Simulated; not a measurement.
```xyz
11
Lattice="2.5620 0.0000 0.0000 -1.2810 2.2188 0.0000 0.0000 0.0000 23.1398" Properties=species:S:1:pos:R:3 pbc="T T T"
Cu     0.0000     0.0000    -0.0067
Cu     0.0000     1.4792     2.0950
Cu     0.0000     0.0000     4.2018
Cu     0.0000     1.4792     6.3075
Cu     0.0000     0.0000     8.4134
Cu     0.0000     1.4792    10.5192
Cu     0.0000     0.0000    12.6251
Cu     0.0000     1.4792    14.7307
Cu     0.0000     0.0000    16.8375
Cu     0.0000     1.4792    18.9392
Cu     0.0000     2.9584    21.0362
```

All values below come from PBE (plane waves to 420 eV, PAW). Spin–orbit coupling is left out. Its k-point mesh 27×27×4, Fermi–Dirac width 0.1 eV.

**Question.** This stack holds a planar fault. Which, and at what energy?

**Answer.** 1 × E fault in 2H of Cu (in a parent form that need not be the stable one), layers chhhhhhhhcc; about -70 mJ/m² each.
